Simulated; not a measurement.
## Si (diamond structure), cut as sphere centred on a bond, 38 atoms under the ending, 1.14 nm across, dimers on {100} faces, F-ended

All values below come from PBE (plane waves to 420 eV, PAW).

k-points: zone centre alone; occupations: Fermi-Dirac, 0.020 eV; spin polarisation not allowed. Spin-orbit coupling is left out.

 The relaxation kept the symmetry of its start, so a lower minimum of less symmetry isn't excluded.

Levels round the gap, from the highest filled one. The participation number counts the atoms that a level spreads over, the last column its weight on the outer atoms and the ending.

```json
[
 {"level": "filled, level 174", "E (eV)": "[?]", "participation number": "43", "weight": "0.83"},
 {"level": "filled, level 175", "E (eV)": "-0.10", "participation number": "43", "weight": "0.83"},
 {"level": "filled, level 176", "E (eV)": "-0.01", "participation number": "33", "weight": "0.81"},
 {"level": "filled, level 177", "E (eV)": "-0.01", "participation number": "35", "weight": "0.72"},
 {"level": "filled, level 178", "E (eV)": "-0.01", "participation number": "35", "weight": "0.72"},
 {"level": "filled, level 179", "E (eV)": "-0.01", "participation number": "48", "weight": "0.86"},
 {"level": "filled, level 180", "E (eV)": "-0.01", "participation number": "48", "weight": "0.86"},
 {"level": "filled, level 181", "E (eV)": "0.00", "participation number": "34", "weight": "0.79"},
 {"level": "empty, level 182", "E (eV)": "[?]", "participation number": "32", "weight": "0.80"},
 {"level": "empty, level 183", "E (eV)": "1.89", "participation number": "47", "weight": "0.72"},
 {"level": "empty, level 184", "E (eV)": "2.34", "participation number": "42", "weight": "0.80"},
 {"level": "empty, level 185", "E (eV)": "2.51", "participation number": "53", "weight": "0.84"},
 {"level": "empty, level 186", "E (eV)": "2.51", "participation number": "53", "weight": "0.84"},
 {"level": "empty, level 187", "E (eV)": "2.72", "participation number": "45", "weight": "0.77"},
 {"level": "empty, level 188", "E (eV)": "2.72", "participation number": "45", "weight": "0.77"},
 {"level": "empty, level 189", "E (eV)": "[?]", "participation number": "36", "weight": "0.76"}
]
```

**Question.** Complete the blanks.

**Answer.** 
- empty, level 182, E (eV): 1.83
- empty, level 189, E (eV): 2.80
- filled, level 174, E (eV): -0.10
